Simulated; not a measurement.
The complex Cu vacancy + Au on the Cu site in fcc Cu (the Cu site; Cu 2.57 Å away) and its isolated parts, neutral cells.

The numbers are results of PBE, PAW (plane waves to 420 eV), not measurements. Details: 32-site cell; 6×6×6 shifted k-points; no spin–orbit coupling; no Hubbard U; finite-size errors of tenths of an eV; the relaxation kept the symmetry of the starting site.

| defect | charge | E_f, elements as references (eV) |
|---|---|---|
| Cu vacancy | 0 | 1.11 |
| Au on the Cu site | 0 | 0.03 |

Problem. Is the neutral complex bound, and by how much?

Solution. The complex has E_f = 0.96 eV: 1.11 + 0.03 − (0.96) = 0.18 eV, within the error of this cell, so no clear binding.
